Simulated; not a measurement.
Unnamed-code run on RbBr (Fm-3m, 2 atoms in the cell): self-consistent single point

Method: PBE0, default PAW files made with PBE (plane waves; the unnamed code).

The input file:

Unnamed-code input:
```yaml
crystal:
  lattice:
    - [0.00000000, 3.46217100, 3.46217100]
    - [3.46217100, 0.00000000, 3.46217100]
    - [3.46217100, 3.46217100, 0.00000000]
  atoms:
    - { symbol: Rb, position: [0.00000000, 0.00000000, 0.00000000] }
    - { symbol: Br, position: [0.50000000, 0.50000000, 0.50000000] }
basis:
  ecutwfc: 420.0
kpoints:
  mp_grid:
    grid: [6, 6, 6]
hamiltonian:
  xc: pbe0
  pseudopotentials:
    kind: paw
scf:
  occupations:
    method: fermi_dirac
    width: 0.01
output:
  forces: true
  eigenvalues: true
  stress: true
```

The program printed (abridged):

```
WARN output.stress: scf.convergence.dr2_threshold = 1e-7 eV (the SCF's general default) is looser than the 2e-10 eV advised for a printed stress (1e-10 eV for …
WARN output.stress: scf.exx.energy_threshold = 1e-6 eV is looser than the 2e-8 eV advised for a stress under a hybrid functional (1e-8 eV for each atom of the …
WARN dft: RAYON_NUM_THREADS=1 ignored (pool sized by the plan → 1); use --threads N
Pseudopotentials: kind: paw
Pseudopotential: Rb, paw, valence charge 9
Pseudopotential: Br, paw, valence charge 7
Crystal: 2 atoms, lattice volume = 83.000 Å³
Basis set: ecut = 420 eV, 1639 PW (Γ), exchange–correlation on 72×72×72 points (8 copies of the dense FFT grid, shifted against one another)
Bands: 12, of which v1, the nominal top of the filled ones, is band 8 counted from 1 (7 counted from 0)
Symmetry: 48 space group operations
Space group: Fm-3m (ITA 225), of the structure as read, at distance tolerance 4.4e-5 Å
k-points: 16 of 216
PAW frozen core: Rb, regenerated for the run's functional, and the local potential with it
PAW frozen core: Br, regenerated for the run's functional, and the local potential with it
Initial density: superposition of atomic densities (neutral atoms: chi_scale 0, normalization atom), corrected by the library's trained network
Initial wavefunctions: pseudopotential atomic-orbital guess
Eigensolver: davidson
Functional: x = pbe(κ = 0.804, μ = 0.2195149727645171), c = pbe(β = 0.06672455060314922), warm-up for x = 0.75 pbe(κ = 0.804, μ = 0.2195149727645171) + 0.25 exact, c = pbe(β = 0.06672455060314922)
   [... inner SCF lines left out ...]
SCF 1 stopped early in 2 iterations: F = -6054.061174 eV  dr2 = 5.41e-5
Functional: x = 0.75 pbe(κ = 0.804, μ = 0.2195149727645171) + 0.25 exact, c = pbe(β = 0.06672455060314922)
Exchange kernel: α = 0.2500, full range, Wigner–Seitz truncation, v(0) = 23746.4301 eV·Å³, q-mesh 6×6×6, nearest image of the exchange supercell L = 29.38 Å, …
SCF 2 stopped early in 5 iterations: F = -6058.319270 eV  dr2 = 2.21e-6
hybrid outer 1: dexx = +3.170e-3 eV, tail = 1.43e-5 eV
Exchange kernel: α = 0.2500, full range, Wigner–Seitz truncation, v(0) = 23746.4301 eV·Å³, q-mesh 6×6×6, nearest image of the exchange supercell L = 29.38 Å, …
SCF 3 converged in 3 iterations: F = -6058.319570 eV  dr2 = 1.28e-8
hybrid outer 2: dexx = +2.073e-7 eV, tail = 3.18e-8 eV, Δε = 2.25e-3 eV (about 1.07e-4 eV left of the loop's levels)
hybrid SCF converged: 2 outer / 8 inner (+2 warm-up), last move |dexx| = 2.07e-7 eV, tail = 3.18e-8 eV
Stability not checked (fock_operator)
Free energy (F): -6058.319571 eV
Frozen-core exchange: fock
Harris-Foulkes:  -6058.319571 eV  (|F-HF|=3.83e-9)
Internal energy: -6058.319571 eV  (E = F + TS)
E sigma→0 (E₀):  -6058.319571 eV
Fermi energy:    2.854165 eV
--- Per-component energies (eV) ---
  E_band       = -139.675714
  E_kinetic    = 326.814876
  E_local      = -810.005628  (includes V_loc(G=0)·N_el)
  E_nonlocal   = 242.329582
  E_hartree    = 210.472505
  E_xc         = -303.885207
  E_vxc        = -186.874037  (∫ρ·V_xc dr)
  E_exx        = -39.895969  (= α·E_x^exact, valence–valence)
  E_paw        = -4920.937489  (= ΣΔE_a)
  E_vpaw       = -53.092183  (= ΣTr[D̂ρ^β])
  E_aug_tail   = -0.000001  (compensation charges beyond the density's cutoff)
  E_ewald      = -762.513836
  E_core_change = -0.698404  (= ΣΔE_core)
  E_smearing   = -0.000000  (= −TS)
  E_closure    = -0.000000  (closes the sum)
  Σ components = -6058.319571   (vs F -6058.319571, Δ=0.00e0)
--- Forces (eV/Å), atoms counted from 1 ---
  atom   1  Rb    -0.00000000     0.00000000     0.00000000
  atom   2  Br     0.00000000    -0.00000000    -0.00000000
  max |Σ_I F_I| component: 4.44e-30 eV/Å
--- Stress (GPa, compression-positive) ---
        0.273544       0.000000       0.000000
        0.000000       0.273544      -0.000000
        0.000000       0.000000       0.273544
  P = ⅓ Tr σ = 0.2735 GPa (2.735 kbar)
  The stress holds the Pulay correction. Without it, at fixed plane waves, as pw.x and ABINIT print it: P = 0.2485 GPa
--- Band table (eV; the first three rows and the last of 16) ---
  k-point 0: bands = ["-26.4456", "-13.4224", "-9.3341", "-9.3341", "-9.3341", "-0.2293", "-0.2293", "-0.2293", "5.9266", "9.0479", "9.0479", "9.0479"]
  k-point 1: bands = ["-26.4434", "-13.4312", "-9.3353", "-9.3353", "-9.3208", "-0.5237", "-0.3219", "-0.3219", "6.5602", "8.8702", "9.3828", "9.3828"]
  k-point 2: bands = ["-26.4390", "-13.4484", "-9.3376", "-9.3376", "-9.2943", "-1.0125", "-0.4971", "-0.4971", "7.8159", "8.9778", "10.3157", "10.3157"]
  k-point 15: bands = ["-26.4342", "-13.3839", "-9.4810", "-9.4287", "-9.3355", "-0.6743", "-0.6460", "-0.5097", "7.9824", "9.5612", "9.6428", "10.7508"]
```

The run converged, with 10 iterations in all over 3 SCF loops.

The starting cell comes from a database of computed structures (which also holds hypothetical and non-ambient phases and stackings), without a prior relaxation at this level. Its lattice was rescaled by a random factor within 2.5 % of one. The unnamed code's pressure includes its estimate of the finite-basis (Pulay) stress.

Cost on one core of a shared machine: roughly 30 s.
